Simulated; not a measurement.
Consider this model of liquid or glassy (it is in mid-quench) Hf₁₄O₃₄La₄. The frame is taken from the quench, at a set temperature of 2392 K (mean kinetic temperature of the ramp that ends there 2544 K), run with the CHGNet potential and a short-range wall. O atoms were pushed apart under 1.9 Å during the dynamics, to hinder bonds among them. The volume is set by the preparation, not predicted. It is a model cell: composition and starting density were chosen by hand, and all elements were melted together. The stretch lasted under a few ps.

```
Hf7La2O17
1.0
    8.92395     0.00000     0.00000
    0.00000     8.92395     0.00000
    0.00000     0.00000     8.92395
Hf O La
14 34 4
Cartesian
  6.99627   5.22208   8.71668
  4.45129   2.49962   7.81036
  0.46404   7.44296   7.07289
  5.74297   8.39153   0.38977
  0.98995   4.38579   7.49375
  0.66201   8.28247   1.25711
  6.75242   7.15627   3.35247
  7.59547   4.21102   4.10683
  2.18283   3.01110   2.07671
  8.50191   2.28230   0.44812
  1.57434   6.23067   4.05849
  6.32274   0.94872   5.66771
  3.84392   3.43485   4.59247
  5.85288   2.56144   2.15990
  7.99145   7.62018   8.82714
  3.35716   6.72103   4.01872
  1.92254   7.87810   2.47931
  5.62179   6.66251   8.16631
  4.93076   4.29372   0.06659
  1.60075   7.97318   5.48079
  1.85501   7.51384   8.52602
  6.55948   1.23390   0.81454
  3.36765   1.96158   0.91306
  2.92885   2.86436   6.49359
  8.24263   6.08131   3.46680
  0.11058   4.21865   5.45900
  4.33087   8.00967   1.64816
  7.40466   3.80146   2.03120
  7.92782   8.61733   2.65601
  0.74876   1.72067   7.86877
  6.10693   4.83112   4.98604
  2.83880   4.52227   8.11269
  7.66812   2.09364   4.26458
  1.50436   5.94308   6.26336
  0.44456   4.02674   0.58682
  8.05486   0.00511   5.77121
  5.56274   7.93162   5.14402
  5.28112   2.73244   6.13178
  5.12197   0.30225   7.61409
  2.39493   4.56298   4.62163
  1.69629   5.10148   2.37516
  2.56492   1.99569   3.84272
  5.35145   1.79387   3.84709
  0.71211   1.69466   1.93304
  8.24902   5.67465   7.43495
  7.43452   3.17798   8.17761
  5.65930   6.02522   2.25341
  4.17365   3.58543   2.70237
  0.63295   1.58102   5.48364
  3.78120   5.96382   1.31618
  3.62893   0.13840   3.86698
  4.02648   6.63021   6.55568
```

These are PBE, scalar-relativistic without spin-orbit coupling (plane waves to 420 eV, PAW) values and carry that method's errors. Sampling: the zone centre alone; Fermi-Dirac width 0.1 eV; no spin polarisation.

**Question.** What static pressure (without the ions' kinetic part) does the frame have on this sampling and cutoff?

**Answer.** 8.69 GPa

**Question.** Give the forces on the atoms.

**Answer.** 
```
atom     Fx     Fy     Fz
----  -----  -----  -----
Hf1   -2.08  -2.63   3.38
Hf2   -4.02   2.32   3.23
Hf3   -0.45   0.43   0.01
Hf4    2.38  -0.07  -1.48
Hf5    1.81  -2.63  -1.35
Hf6   -2.06   2.42  -1.10
Hf7   -1.33   2.17   2.30
Hf8    2.90  -1.17   1.27
Hf9   -0.32   1.68  -1.62
Hf10   0.40  -1.42  -0.23
Hf11  -2.68  -0.44   0.22
Hf12   0.30  -0.43  -1.54
Hf13   2.08  -0.41   4.59
Hf14  -0.90   1.24  -2.09
O15   -0.41   0.78   1.60
O16    4.17   0.92   0.95
O17    0.18  -0.69   1.74
O18   -0.27  -0.09   0.62
O19    3.97  -2.27  -0.45
O20    0.54   3.88  -0.88
O21   -1.02   0.65   0.39
O22   -0.16   0.81   0.57
O23    1.25  -0.15  -0.92
O24   -0.41  -2.01  -0.19
O25    2.23  -0.95   0.75
O26   -0.67  -2.22  -0.05
O27    1.45   3.78   0.01
O28   -1.66  -0.79  -0.10
O29   -0.78  -1.63  -1.43
O30   -0.44  -0.46  -0.27
O31   -2.96   1.23   0.26
O32   -0.84   1.89   0.40
O33   -0.57   0.48   1.11
O34    0.61  -0.05   1.76
O35    1.15   0.64  -1.09
O36   -0.86  -1.29   2.15
O37    0.47   1.81  -1.04
O38    2.55  -1.12  -0.65
O39   -0.43   1.80  -1.11
O40    1.14  -1.15   0.49
O41    0.76  -0.55  -0.85
O42   -1.58   0.77   0.17
O43   -0.84  -2.61   1.40
O44    0.85  -2.61   1.11
O45    1.51   0.80  -1.89
O46   -4.11   3.77  -3.54
O47    3.90  -0.03  -0.38
O48    0.36   1.97  -2.42
La49   1.94   1.54  -0.37
La50  -4.78  -3.10  -0.68
La51  -0.69  -4.02  -1.62
La52  -1.57  -0.82  -1.10
```
(forces in eV/Å)
